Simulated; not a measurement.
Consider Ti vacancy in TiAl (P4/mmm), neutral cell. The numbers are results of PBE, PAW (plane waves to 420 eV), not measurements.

36-site cell at the relaxed PBE lattice, a 2×2×2 k-point mesh shifted by half a step, smearing 0.10 eV, spin-restricted, no finite-size correction. No zero-point or tunnelling terms. Forms of the defect that were not tried may lie lower.

Barriers: single points on a 4×4×4 k-point mesh shifted by half a step at the bands' geometries (they differ from the bands' own by up to 0.13 eV, and are uncertain by about as much).

Relaxed starting cell (atoms counted from 1):

```yaml
crystal:
  lattice:
    - [8.47269, 0.00000, 0.00000]
    - [0.00000, 8.47269, 0.00000]
    - [0.00000, 0.00000, 8.14767]
  atoms:
    - { symbol: Ti, position: [0.16538, 0.16659, 0.75149] }
    - { symbol: Ti, position: [0.16558, 0.49483, 0.25167] }
    - { symbol: Ti, position: [0.16556, 0.49733, 0.75186] }
    - { symbol: Ti, position: [0.16554, 0.83812, 0.25171] }
    - { symbol: Ti, position: [0.16546, 0.83578, 0.75168] }
    - { symbol: Ti, position: [0.49370, 0.16664, 0.25162] }
    - { symbol: Ti, position: [0.49621, 0.16650, 0.75168] }
    - { symbol: Ti, position: [0.49793, 0.49896, 0.25164] }
    - { symbol: Ti, position: [0.50058, 0.50155, 0.75208] }
    - { symbol: Ti, position: [0.49777, 0.83431, 0.25190] }
    - { symbol: Ti, position: [0.50051, 0.83151, 0.75176] }
    - { symbol: Ti, position: [0.83695, 0.16642, 0.25162] }
    - { symbol: Ti, position: [0.83479, 0.16657, 0.75180] }
    - { symbol: Ti, position: [0.83327, 0.49875, 0.25185] }
    - { symbol: Ti, position: [0.83061, 0.50162, 0.75171] }
    - { symbol: Ti, position: [0.83315, 0.83408, 0.25202] }
    - { symbol: Ti, position: [0.83049, 0.83150, 0.75145] }
    - { symbol: Al, position: [0.99919, 0.00010, 0.00256] }
    - { symbol: Al, position: [0.99928, 0.00031, 0.50073] }
    - { symbol: Al, position: [0.99932, 0.33276, 0.00277] }
    - { symbol: Al, position: [0.99911, 0.33290, 0.50068] }
    - { symbol: Al, position: [0.00034, 0.66658, 0.00295] }
    - { symbol: Al, position: [0.00052, 0.66648, 0.50064] }
    - { symbol: Al, position: [0.33188, 0.00028, 0.00254] }
    - { symbol: Al, position: [0.33175, 0.00010, 0.50076] }
    - { symbol: Al, position: [0.33187, 0.33291, 0.00259] }
    - { symbol: Al, position: [0.33188, 0.33297, 0.50088] }
    - { symbol: Al, position: [0.33063, 0.66665, 0.00289] }
    - { symbol: Al, position: [0.33064, 0.66638, 0.50066] }
    - { symbol: Al, position: [0.66551, 0.00131, 0.00291] }
    - { symbol: Al, position: [0.66553, 0.00149, 0.50062] }
    - { symbol: Al, position: [0.66552, 0.33164, 0.00290] }
    - { symbol: Al, position: [0.66547, 0.33160, 0.50064] }
    - { symbol: Al, position: [0.66556, 0.66656, 0.00196] }
    - { symbol: Al, position: [0.66549, 0.66644, 0.50158] }
```

End state 1 differs by these moves (Å; atoms that move under 0.08 Å are left out):

```json
[
 {"atom": "21", "element": "Al", "Δx": "1.38", "Δy": "-1.38", "Δz": "-1.98"}
]
```

### Question
What forward and backward barriers to end state 1 does PBE, PAW give?

### Answer
forward 1.47 eV, backward 0.64 eV; at the saddle point atom 21 has neighbours 2 Al at 2.54, Al at 2.90; 2 Ti at 2.66, Ti at 3.09 Å. The program found a first-order saddle point.

End state 2 differs by these moves (Å; atoms that move under 0.08 Å are left out):

```
atom  element    Δx     Δy    Δz
----  -------  ----  -----  ----
2          Ti  0.00  -2.73  0.00
```

### Question
Give the forward and backward barriers to end state 2 at the level PBE, PAW.

### Answer
forward 1.20 eV, backward 1.20 eV; at the saddle point atom 2 has neighbours 4 Al at 2.63; 4 Ti at 3.10 Å. The program found a first-order saddle point.
